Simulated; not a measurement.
Start of a relaxation of CaF2-ML on SnS2 (SnS2 octahedral (1T); facing atoms over hollows or bridges; CaF2-ML a predicted or substrate-bound sheet, here free; layers strained to one cell):

```
CELL_PARAMETERS angstrom
      3.66429     0.00000     0.00000
     -1.83214     3.17337     0.00000
      0.00000     0.00000    25.96000
ATOMIC_POSITIONS crystal
  S  0.66667 0.33333 0.34669
  Sn 0.00000 0.00000 0.40370
  S  0.33333 0.66667 0.46071
  F  0.66667 0.33333 0.58012
  Ca 0.00000 0.00000 0.61672
  F  0.33333 0.66667 0.65331
```

Level of theory: PBE+D3(BJ) (plane waves to 420 eV, PAW). Scalar-relativistic, without spin–orbit coupling. Its k-point mesh 9×9×1, Fermi–Dirac width 0.01 eV. A dipole correction is on.

Held fixed: the whole cell; free forces relaxed under 0.012 eV/Å.

Q: What does it relax into, and how much energy is released?

A: The energy falls by 0.028 eV, and the end has space group P3m1, which the start had and the run cannot lower; the largest move of an atom within the cell is 0.272 Å (F6).

```
CELL_PARAMETERS angstrom
      3.66429     0.00000     0.00000
     -1.83214     3.17337     0.00000
      0.00000     0.00000    25.96000
ATOMIC_POSITIONS crystal
  S  0.66667 0.33333 0.35606
  Sn 0.00000 0.00000 0.41321
  S  0.33333 0.66667 0.47020
  F  0.66667 0.33333 0.57189
  Ca 0.00000 0.00000 0.60708
  F  0.33333 0.66667 0.64282
```
